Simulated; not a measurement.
```xyz
16
Lattice="6.6658 0.0000 0.0000 0.0000 5.5535 0.0000 0.0000 0.0000 5.2270" Properties=species:S:1:pos:R:3 pbc="T T T"
Ge    -0.0053     1.7968     0.0021
Mg     3.3436     1.8613    -0.0352
Mg     1.6558     4.6380    -0.0352
Ge     5.0047     4.5735     0.0021
Ge     1.6718     0.9799     2.6156
Mg     4.9888     0.9154     2.5783
Ge     3.3276     3.7567     2.6156
Mg     0.0106     3.6922     2.5783
N      0.1180     1.7236     1.8836
N      3.2118     1.9451     2.0803
N      1.7876     4.7218     2.0803
N      4.8813     4.5003     1.8836
N      1.5484     1.0531     4.4971
N      5.1205     0.8316     4.6938
N      3.4510     3.8299     4.4971
N     -0.1211     3.6084     4.6938
```

Level of theory: PBE (plane waves to 420 eV, PAW). Scalar-relativistic, without spin–orbit coupling; PBE gaps are too small against experiment. Its k-point mesh 3×4×4, Fermi–Dirac width 0.01 eV.

### Question
Give the composition and order of this alloy cell, and its volume, bond lengths and gap.

### Answer
A 16-atom cell of (Mg,Ge)N started in the wurtzite structure, site fractions Mg 0.500, Ge 0.500, short-range order -0.33 in the first shell of the mixed sites (0 is random, a negative value favours unlike neighbours), space group Pna2_1 at the end, an ordered arrangement that its symmetry holds.
The volume per atom is 12.09 Å³ and the Ge–N bonds is 1.886 Å on average, from 1.872 to 1.895 (16). The Mg–N bonds is 2.103 Å on average, from 2.088 to 2.121 (16) and the PBE gap over the mesh and listed points off it is 2.61 eV.
